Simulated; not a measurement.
Worked example: self-consistent single point of InBi (P4mm, 4 atoms in the cell) in the unnamed code.

Method: LDA (PW92), default PAW files made with PBE (plane waves; the unnamed code).

```
InBi
1.0
    4.92555     0.00000     0.00000
    0.00000     4.92555     0.00000
    0.00000     0.00000     5.23795
In Bi
2 2
Direct
  0.50000   0.50000   0.00000
  0.00000   0.00000   0.00000
  0.50000   0.00000   0.36956
  0.00000   0.50000   0.63999
```

Reference input (self-consistent single point, DFT, LDA (PW92), plane waves, default PAW files made with PBE): basis.ecutwfc = 30.9 Ry; kpoints.mp_grid.grid = 7 7 6; hamiltonian.xc = lda; hamiltonian.pseudopotentials = {kind: paw} (the program's default PAW files); scf.occupations.method = gaussian; scf.occupations.width = 0.0073 Ry. This run's input differs from it in these lines:

Unnamed-code input:
```diff
@@ -14,3 +14,3 @@
 kpoints:
-  mp_grid: { grid: [7, 7, 6] }
+  mp_grid: { grid: [5, 5, 5] }
 hamiltonian:
@@ -19,3 +19,3 @@
 scf:
-  occupations: { method: gaussian, width: 0.0073 Ry }
+  occupations: { method: tetrahedron }
 output:
```

The program printed (abridged):

```
SCF iter   1: F=—  HF=-35085.997419 eV  |F-HF|=—  |Δ(HF+E_count)|=         —  Δρ=5.51e-3  dr2=2.02e-2  ethr=1.77e-3  ⟨swp⟩=6.9  Hψ=2905  notcnv=0
all-band conjugate gradients solve this SCF's bands
preconditioner: auto → Kerker (q_TF=auto, 2.380 Å⁻¹)
SCF iter   2: F=—  HF=-35085.992059 eV  |F-HF|=—  |Δ(HF+E_count)|=   5.36e-3  Δρ=2.45e-3  dr2=4.12e-3  ethr=3.61e-5  ⟨swp⟩=2.0  Hψ=1191  notcnv=0  defer=33
SCF iter   3: F=—  HF=-35085.991041 eV  |F-HF|=—  |Δ(HF+E_count)|=   1.02e-3  Δρ=4.70e-4  dr2=3.05e-4  ethr=7.36e-6  ⟨swp⟩=2.0  Hψ=1014  notcnv=0  defer=33
   [... lines left out ...]
SCF iter   6: F=—  HF=-35085.990986 eV  |F-HF|=—  |Δ(HF+E_count)|=   8.06e-7  Δρ=1.08e-5  dr2=2.73e-7  ethr=4.99e-9  ⟨swp⟩=2.8  Hψ=1182  notcnv=0  defer=33
SCF iter   7: F=-35085.990985 eV  HF=-35085.990985 eV  |F-HF|=4.46e-9  |Δ(HF+E_count)|=   3.21e-7  Δρ=3.16e-6  dr2=1.88e-8  ethr=1.79e-10  ⟨swp⟩=7.1  Hψ=2397  notcnv=0
the band table was not solved further: it holds the bands as the self-consistency loop left them (on a frozen-density pass, as that pass's own solve left …
SCF 1 converged in 7 iterations: F = -35085.990985 eV  dr2 = 1.88e-8
Stability not checked (fill_not_monotonic)
Free energy (F): -35085.990985 eV
Internal energy: -35085.990779 eV  (E = F + TS)
E sigma→0 (E₀):  -35085.990985 eV
Entropy (-TS):   -0.000206 eV (-0.052 meV/atom)
Fermi energy:    8.917017 eV
--- Forces (eV/Å), atoms counted from 1 ---
  atom   1  In     0.00000000     0.00000000     0.09277099
  atom   2  In    -0.00000000     0.00000000     0.09277099
  atom   3  Bi    -0.00000000     0.00000000    -0.10961016
  atom   4  Bi     0.00000000     0.00000000    -0.07593425
--- Stress (GPa, compression-positive) ---
       -3.390864       0.000000       0.000000
        0.000000      -3.390864       0.000000
        0.000000       0.000000      -3.578546
  P = ⅓ Tr σ = -3.4534 GPa (-34.534 kbar)
  The stress holds the Pulay correction. Without it, at fixed plane waves, as pw.x and ABINIT print it: P = -3.4745 GPa
```

The run converged in 7 iterations. Against the reference run the free energy goes down by 11.2 meV/atom, the pressure moves little (-3.55 to -3.45 GPa) and the largest force goes from 0.152 to 0.110 eV/Å. These shifts are numerical: the mesh became coarser and the occupation scheme changed at once, so they can't be put down to either alone. In a metal such as this cell, forces and stress under the tetrahedron method also need not agree with the energy, and a smearing scheme is the safer choice for them.

The starting cell comes from a database of computed structures (which also holds hypothetical and non-ambient phases and stackings), without a prior relaxation at this level. Its lattice was rescaled by up to half a per cent. One atom was moved a little off its site on purpose. With a pressure of about -3 GPa the cell is away from its equilibrium volume at this level. The unnamed code's pressure includes its estimate of the finite-basis (Pulay) stress.
